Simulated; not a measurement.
SiO2, pressure series

Base system: SiO2 (space group P3_221, No. 154; a = 4.866 Å, c = 5.365 Å).

Cell and atoms are relaxed at each pressure.

Calculations: plane-wave PAW DFT at the LDA level (unnamed code 420 eV), no spin-orbit coupling.

| pressure (GPa) | volume per atom (Å³/atom) |
|---|---|
| -2 | 13.152 |
| -1 | 12.619 |
| 0 | 12.223 |
| 0.9 | ? |
| 2.1 | 11.607 |
| 4.5 | 11.094 |
| 30 | 8.624 |

Question: Fit the third-order Birch–Murnaghan form P(V) = (3B₀/2)[(V₀/V)^(7/3) − (V₀/V)^(5/3)]·[1 + (3/4)(B₀′ − 4)((V₀/V)^(2/3) − 1)] (squares taken in P) to the rows shown and predict the withheld row.

Answer: Least squares on the printed values gives V₀ = 12.246 Å³/atom, B₀ = 34.8 GPa, B₀′ = 5.1; this predicts 11.952 Å³/atom, and the run gives 11.932 Å³/atom, 0.020 lower.

Load acts through the strain it causes; cell and atoms are relaxed under it. Whether these cells are dynamically stable was not tested. No other phases were tried under pressure.
